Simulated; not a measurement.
The reference is InN in the wurtzite structure (space group P6_3mc, No. 186; a = 3.581 Å, c = 5.788 Å).

Modification: cell and atoms relaxed at a pressure of 9 GPa.

Levels (PAW, earlier PAW set): PBE (420 eV, no spin-orbit coupling); r2SCAN (500 eV, scalar-relativistic without spin-orbit coupling); PBE+SOC (420 eV, with spin-orbit coupling).

One geometry, relaxed with PBE, under each level:

```
level    band gap  pressure
-------  --------  --------
PBE          zero   9.0 GPa
r2SCAN    0.15 eV   5.1 GPa
PBE+SOC      zero   8.9 GPa
```

Single points use the geometry relaxed with PBE. Their cutoffs differ, which shifts pressures a little. The mesh was chosen for an insulator and is coarse for the gapless case. The spin-orbit shifts are approximate. Load acts through the strain it causes; cell and atoms are relaxed under it. No phonon test of stability was made. Tetrahedral semiconductors of this kind turn to denser phases somewhere between about 1 and 50 GPa; those were not computed, so compressed cells here can lie past the real transition. The runs without spin-orbit coupling are not spin-polarised. The zero or small gap of InN can change with the level of theory.
